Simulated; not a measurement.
Take Nb in the bcc (W type) structure (space group Im-3m, No. 229; a = 3.311 Å; relaxed with 0.1 eV smearing) as the base. Axes: x, y, z lie along the cube axes.

Calculations: PBE (PAW; 420 eV plane waves; spin-orbit coupling left out), earlier PAW set.

Base values:

* **Shortest interatomic distance**: 2.868 Å
* **Pressure**: 0.0 GPa

Perturbation: uniaxial strain ε_yy = −4.35 %, all other strain components held at zero; the atoms relax in the strained cell.

Question: How does this affect the shortest interatomic distance and pressure?

Answer: The shortest interatomic distance decreases by 0.041 Å, from 2.868 Å to 2.827 Å; the pressure (mean of the normal stresses, compression positive) goes from zero to 8.3 GPa.

No phonon test of stability was made. All final runs are without spin polarisation.
